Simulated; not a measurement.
Structure of amorphous Hf21O40 on rock-salt TiN (001) (periodic cell): The frame is taken from a snapshot of dynamics held at 300 K (mean kinetic temperature of the stretch 312 K), run with the CHGNet potential and a short-range wall. O and N atoms were pushed apart under 1.9 Å during the dynamics, to hinder bonds among them. The film was packed at a set density and make-up, and crystal atoms are held in the hot stages. The stretch lasted under a few ps.

```
CELL_PARAMETERS angstrom
      9.00904     0.00000     0.00000
      0.00000     9.00904     0.00000
      0.00000     0.00000    19.18387
ATOMIC_POSITIONS crystal
  N  0.00716 0.97353 0.00011
  N  0.00580 0.30951 0.00613
  N  0.01486 0.64788 0.01656
  N  0.34707 0.97226 0.01580
  N  0.34495 0.30004 0.00343
  N  0.34377 0.64159 0.01088
  N  0.67150 0.97653 0.01037
  N  0.69111 0.31633 0.00163
  N  0.67820 0.64924 0.99473
  N  0.17697 0.15080 0.11710
  N  0.18593 0.48918 0.12270
  N  0.17810 0.82113 0.12203
  N  0.52031 0.14228 0.12293
  N  0.51502 0.47232 0.12344
  N  0.51605 0.81359 0.12773
  N  0.84199 0.14877 0.11540
  N  0.84206 0.47440 0.12263
  N  0.84802 0.80871 0.12350
  N  0.00473 0.98508 0.23551
  N  0.01799 0.31804 0.24281
  N  0.02532 0.66097 0.24166
  N  0.34859 0.98722 0.23024
  N  0.34708 0.32047 0.23083
  N  0.34718 0.65961 0.23492
  N  0.68298 0.97804 0.23941
  N  0.68673 0.31666 0.23800
  N  0.68344 0.64840 0.24167
  N  0.17957 0.15935 0.34335
  N  0.18580 0.48799 0.35146
  N  0.18204 0.83578 0.36407
  N  0.51322 0.15279 0.36704
  N  0.50971 0.48262 0.34346
  N  0.52271 0.80852 0.35055
  N  0.84643 0.14592 0.35023
  N  0.84303 0.47515 0.34983
  N  0.85210 0.81671 0.34437
  Ti 0.18044 0.14596 0.00995
  Ti 0.16653 0.47630 0.01829
  Ti 0.19577 0.80593 0.01389
  Ti 0.52679 0.14347 0.01279
  Ti 0.50733 0.47451 0.02619
  Ti 0.51273 0.80802 0.01914
  Ti 0.84042 0.13998 0.01214
  Ti 0.84321 0.49650 0.01965
  Ti 0.84871 0.82263 0.01610
  Ti 0.01236 0.98797 0.12254
  Ti 0.01280 0.32606 0.12209
  Ti 0.01360 0.66107 0.12723
  Ti 0.34351 0.98330 0.12016
  Ti 0.34402 0.30931 0.12190
  Ti 0.34606 0.66240 0.12527
  Ti 0.66931 0.97264 0.12973
  Ti 0.67624 0.30790 0.12143
  Ti 0.67659 0.63820 0.13187
  Ti 0.17313 0.14585 0.23650
  Ti 0.18910 0.48504 0.23334
  Ti 0.17504 0.83108 0.23254
  Ti 0.50932 0.14976 0.24043
  Ti 0.51168 0.48268 0.23827
  Ti 0.51043 0.82520 0.24201
  Ti 0.83917 0.15011 0.22934
  Ti 0.86477 0.48305 0.23455
  Ti 0.85593 0.81271 0.23055
  Ti 0.02326 0.98517 0.34149
  Ti 0.01536 0.30484 0.34809
  Ti 0.00835 0.65045 0.35100
  Ti 0.35436 0.98355 0.33499
  Ti 0.35802 0.30777 0.33837
  Ti 0.35110 0.65786 0.34240
  Ti 0.70635 0.96731 0.34275
  Ti 0.68939 0.30610 0.34917
  Ti 0.67951 0.65031 0.34597
  Hf 0.87067 0.13470 0.50080
  Hf 0.00724 0.88175 0.67629
  Hf 0.05772 0.58479 0.80458
  Hf 0.96467 0.32821 0.89808
  Hf 0.54233 0.80199 0.47126
  Hf 0.64616 0.69343 0.66764
  Hf 0.67000 0.64993 0.87858
  Hf 0.32547 0.81321 0.79856
  Hf 0.31951 0.36170 0.61795
  Hf 0.57470 0.37741 0.75540
  Hf 0.37174 0.92286 0.62146
  Hf 0.95567 0.43644 0.64542
  Hf 0.75316 0.10278 0.66881
  Hf 0.16942 0.82819 0.47817
  Hf 0.64421 0.01731 0.86156
  Hf 0.01591 0.94252 0.88593
  Hf 0.14896 0.17679 0.75673
  Hf 0.19532 0.46848 0.46608
  Hf 0.50698 0.15047 0.48821
  Hf 0.83014 0.49262 0.48911
  Hf 0.35508 0.32140 0.88940
  O  0.23009 0.95702 0.72140
  O  0.22402 0.83724 0.89568
  O  0.17680 0.85501 0.59819
  O  0.14600 0.28845 0.66973
  O  0.85476 0.13410 0.88487
  O  0.77275 0.86783 0.68603
  O  0.80697 0.58982 0.59536
  O  0.54128 0.45453 0.85272
  O  0.87649 0.54171 0.87518
  O  0.63494 0.13387 0.76694
  O  0.39820 0.14726 0.63189
  O  0.96277 0.07417 0.72423
  O  0.67479 0.59301 0.76073
  O  0.26506 0.61441 0.79423
  O  0.79745 0.84552 0.88646
  O  0.69035 0.97148 0.45893
  O  0.46375 0.79678 0.70887
  O  0.69673 0.30470 0.46291
  O  0.33376 0.65862 0.46892
  O  0.15730 0.14596 0.86517
  O  0.16395 0.49286 0.57000
  O  0.18203 0.45212 0.90339
  O  0.89570 0.33368 0.56189
  O  0.92207 0.03132 0.59916
  O  0.02338 0.62073 0.70020
  O  0.35175 0.30639 0.51273
  O  0.36821 0.96116 0.49894
  O  0.53724 0.80277 0.57508
  O  0.02651 0.35514 0.79138
  O  0.48415 0.12039 0.90395
  O  0.34738 0.29328 0.77973
  O  0.02348 0.33245 0.45345
  O  0.52397 0.82655 0.84392
  O  0.66189 0.14495 0.57526
  O  0.02801 0.99476 0.46803
  O  0.78500 0.32373 0.69750
  O  0.50005 0.45921 0.66321
  O  0.01726 0.63930 0.47145
  O  0.02209 0.82391 0.79087
  O  0.67279 0.62366 0.46435
```

Level of theory: PBE, scalar-relativistic without spin-orbit coupling (plane waves to 420 eV, PAW). Sampling: a 2×2×1 Γ-centred mesh; Fermi-Dirac width 0.1 eV; no spin polarisation.

**Question.** What static pressure (without the ions' kinetic part) does the frame have on this sampling and cutoff?

**Answer.** -2.36 GPa

**Question.** Give the DFT forces beside those of the CHGNet potential, and the mean absolute difference of the components.

**Answer.** 
```
atom     Fx     Fy     Fz  Fx CHGNet  Fy CHGNet  Fz CHGNet
----  -----  -----  -----  ---------  ---------  ---------
N1     1.15   0.69  -0.09       0.56       0.03      -0.33
N2     0.15   0.40   0.33       0.02       0.31      -0.08
N3    -0.15   0.17  -0.27      -0.13       0.04      -0.08
N4     0.25   0.43  -0.21       0.16       0.29       0.06
N5     0.28   1.04   0.65       0.24       0.70       0.03
N6     0.63   0.02   0.61       0.38      -0.12       0.55
N7     0.71  -0.23  -0.25       0.30      -0.07      -0.14
N8    -1.01  -0.07   0.87      -0.55      -0.01       0.64
N9    -0.47  -0.41  -0.23      -0.27      -0.21      -0.25
N10   -0.17  -0.04   0.40      -0.16       0.03       0.21
N11   -0.53  -0.59   0.70      -0.36      -0.44       0.24
N12   -0.05  -0.06   0.32       0.00      -0.04       0.11
N13   -1.03   0.31   0.31      -0.62       0.33       0.14
N14   -0.53   0.85   1.49      -0.30       0.56       0.82
N15   -0.33  -0.17  -0.64      -0.12      -0.26      -0.34
N16    0.43  -0.25   1.42       0.34      -0.24       0.75
N17    0.43   1.08   0.80       0.28       0.71       0.37
N18   -0.67   0.96  -0.43      -0.52       0.55      -0.30
N19    0.64   0.36  -0.69       0.50       0.32      -0.34
N20   -0.28   0.01  -1.65      -0.14       0.03      -1.09
N21   -0.63  -1.15  -0.55      -0.28      -0.82      -0.23
N22   -0.35  -0.04   0.37      -0.20       0.07       0.57
N23   -0.08  -0.73   0.69       0.05      -0.56       0.53
N24   -0.01  -0.64   0.59      -0.11      -0.24       0.30
N25    0.05   0.50  -0.87      -0.17       0.45      -0.44
N26   -0.49   0.04  -0.17      -0.37      -0.07      -0.10
N27   -0.02  -0.18  -1.11       0.01      -0.12      -0.68
N28    0.80  -1.24   0.11       0.57      -0.65       0.00
N29    0.00  -0.13  -0.23       0.07      -0.14       0.25
N30    0.63  -1.20  -0.21       0.28      -0.71       0.07
N31   -0.59  -0.35   0.07      -0.30      -0.34       0.23
N32    0.24   0.08   0.48       0.10      -0.07       0.15
N33   -0.49   1.26   1.10      -0.40       0.82       0.95
N34    0.84  -0.11  -0.07       0.42      -0.05       0.06
N35    0.75   0.68   0.59       0.28       0.52       0.62
N36    0.75  -0.94   0.30       0.39      -0.50       0.17
Ti37   0.03  -1.01   1.04       0.00      -0.41       0.64
Ti38   1.07   1.20  -0.92       0.62       0.45      -0.27
Ti39  -0.57  -0.16  -0.95      -0.36       0.10      -0.44
Ti40  -0.95   0.05   0.02      -0.53      -0.05       0.26
Ti41   0.35   0.31  -2.89       0.13       0.25      -1.53
Ti42  -0.44   0.37   0.41       0.02       0.08       0.20
Ti43  -0.61   0.29   0.59      -0.14       0.29       0.16
Ti44  -0.14  -0.82  -0.38      -0.15      -0.34      -0.12
Ti45  -1.14  -1.41   0.45      -0.45      -0.60       0.11
Ti46  -0.04  -0.22  -0.28      -0.15      -0.01      -0.30
Ti47   0.25  -1.14  -0.32       0.23      -0.69       0.17
Ti48   0.42  -1.16  -0.18       0.33      -0.79      -0.16
Ti49   0.43   0.28   0.83       0.18       0.23       0.23
Ti50   0.20  -0.12  -0.02       0.01      -0.02       0.02
Ti51   0.13  -1.18   0.07       0.00      -0.73       0.06
Ti52   1.18   0.39  -0.73       0.77       0.29      -0.43
Ti53   0.64  -0.09   0.30       0.36      -0.08       0.27
Ti54   0.43   0.75  -0.23       0.18       0.41      -0.12
Ti55   0.68   0.94  -0.94       0.25       0.63      -0.68
Ti56  -0.53   0.37   0.51      -0.26       0.25       0.28
Ti57   0.82  -1.05   0.33       0.42      -0.61       0.21
Ti58   0.66   0.35  -0.85       0.64       0.29      -0.71
Ti59   0.79  -0.27  -1.17       0.40       0.07      -0.39
Ti60   0.38  -0.88  -0.56       0.39      -0.74      -0.87
Ti61   0.64   0.04   0.48       0.29       0.15       0.27
Ti62  -1.23   0.08   0.66      -0.67      -0.01       0.35
Ti63  -0.77   0.06   0.74      -0.57      -0.08       0.59
Ti64  -0.72   0.78   0.95      -0.43       0.23       0.56
Ti65  -0.17   0.66  -0.26      -0.23       0.44      -0.38
Ti66   0.02   0.20  -0.83       0.12      -0.01      -0.66
Ti67  -0.58   0.67   1.81      -0.24       0.27       0.80
Ti68  -0.57   0.84  -0.11      -0.37       0.63      -0.17
Ti69  -0.21  -0.68   0.22      -0.32      -0.52      -0.10
Ti70  -1.81   1.12   1.03      -0.81       0.80       0.47
Ti71  -0.70   0.81  -0.15      -0.26       0.42      -0.28
Ti72   0.47  -1.55  -0.48       0.46      -0.89      -0.34
Hf73  -0.74   0.03   1.21      -0.51       0.09       1.09
Hf74   1.03  -1.23   0.36       0.66      -0.60       0.37
Hf75  -1.30   0.58  -0.75      -1.11       0.35      -0.40
Hf76   1.13   0.21  -0.69       0.46      -0.17      -0.02
Hf77  -0.03  -1.19  -1.19       0.03      -0.71      -0.85
Hf78  -0.14  -0.97  -0.77       0.03      -0.80      -0.54
Hf79   0.68  -0.66  -0.01       0.46      -0.32      -0.10
Hf80  -1.01   1.42  -0.20      -0.32       1.34      -0.19
Hf81   1.31  -0.76  -0.71       1.22      -0.73      -0.46
Hf82   0.42  -0.73  -1.02       0.56      -0.55      -0.56
Hf83   0.74   1.57   2.17       0.89       1.34       1.57
Hf84  -0.14   0.42   0.78      -0.39       0.57       0.59
Hf85   0.39   0.90  -0.01       0.26       0.82      -0.10
Hf86  -0.92  -0.07  -0.19      -0.62      -0.05      -0.21
Hf87   1.37   0.95  -0.98       0.96       0.61      -0.44
Hf88   0.65   0.39  -0.11       0.45      -0.03      -0.03
Hf89   1.04  -0.33   0.78       0.79      -0.49       0.76
Hf90   0.97  -0.10   0.22       0.39       0.15       0.17
Hf91   1.75   1.36  -0.32       1.29       0.68      -0.20
Hf92   1.30  -0.64   0.38       0.97      -0.42       0.21
Hf93   0.70  -0.51  -0.64       0.43      -0.51      -0.37
O94    0.08   0.50   0.19      -0.03       0.29       0.15
O95   -1.39   0.24  -0.09      -1.04       0.41      -0.37
O96   -1.53  -0.96  -1.26      -1.08      -0.75      -0.89
O97   -1.18   1.39  -1.21      -0.81       1.22      -1.13
O98   -0.57  -0.56   0.22      -0.19      -0.45       0.01
O99    0.01  -0.02   0.14       0.10      -0.10       0.02
O100  -0.23  -0.05   0.39      -0.20      -0.12       0.47
O101  -0.53  -0.33   1.59      -0.55      -0.40       1.03
O102  -0.16  -0.41   0.36      -0.11      -0.09       0.04
O103  -0.28  -0.41   0.52      -0.11      -0.17       0.31
O104  -0.28  -0.98  -0.57      -0.42      -0.92      -0.51
O105  -0.81   0.36   0.60      -0.65       0.03       0.40
O106   0.31  -0.12  -0.01       0.11      -0.12      -0.05
O107   1.51  -0.89  -0.57       0.90      -0.87      -0.44
O108   0.54  -0.24   0.24       0.35      -0.12      -0.01
O109  -0.25   1.06   0.62      -0.29       0.60       0.68
O110  -0.26   0.45  -1.46      -0.36       0.33      -1.22
O111   0.09  -0.59  -0.36      -0.05      -0.42       0.03
O112   0.51   0.58  -0.62       0.25       0.50      -0.19
O113  -0.63  -0.18   1.30      -0.46      -0.16       0.68
O114  -0.03  -0.31   1.69      -0.06      -0.27       1.19
O115  -1.87   0.29  -0.21      -0.90       0.00      -0.28
O116  -0.23  -1.47  -0.57      -0.17      -1.36      -0.52
O117  -0.16   0.02  -0.53      -0.30       0.03      -0.50
O118  -0.39   0.24  -0.10      -0.20       0.21      -0.02
O119   0.22   0.39  -0.55       0.18       0.18      -0.23
O120   0.07   0.71   0.11      -0.05       0.54       0.21
O121   0.59  -0.78   1.72       0.32      -0.48       1.20
O122  -0.40   1.07  -0.15      -0.28       0.87       0.02
O123  -0.44   1.20   0.10      -0.44       0.94      -0.09
O124   1.27   0.01  -0.15       0.99       0.14      -0.07
O125  -1.32  -1.12  -0.17      -0.61      -0.63       0.01
O126   1.07  -0.40   0.95       0.65      -0.32       0.48
O127  -0.50  -0.61  -1.16      -0.35      -0.54      -0.93
O128  -0.17   0.14  -0.66       0.02       0.02      -0.38
O129  -0.24   0.42  -0.23      -0.10       0.38      -0.35
O130  -0.53   0.57   0.09      -0.47       0.47       0.08
O131   0.59   0.26  -0.93       0.45       0.20      -0.34
O132   0.33  -0.70   0.83       0.20      -0.39       0.52
O133  -1.25   1.41  -1.03      -0.94       0.96      -0.40
```
(forces in eV/Å)
Mean absolute difference 0.242 eV/Å against an r.m.s. DFT component of 0.74 eV/Å.
